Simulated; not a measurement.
Start from Au in the fcc (Cu type) structure (space group Fm-3m, No. 225; a = 4.158 Å; relaxed with 0.1 eV smearing). Axes: x, y, z lie along the cube axes.

Method: PBE, PAW, cutoff 420 eV, without spin-orbit coupling.

It is then changed as follows: tensile biaxial strain of 2.50 % in the plane normal to [111], as in epitaxy on a mismatched substrate; the out-of-plane cell vector and the atoms relax.

### Question
What happens to the energy relative to the base, in-plane stress and out-of-plane strain?

### Answer
The energy increases by 6.4 meV/atom; the mean in-plane stress (compression positive) is -2.2 GPa; the out-of-plane strain is -3.42 %.

Whether these cells are dynamically stable was not tested.
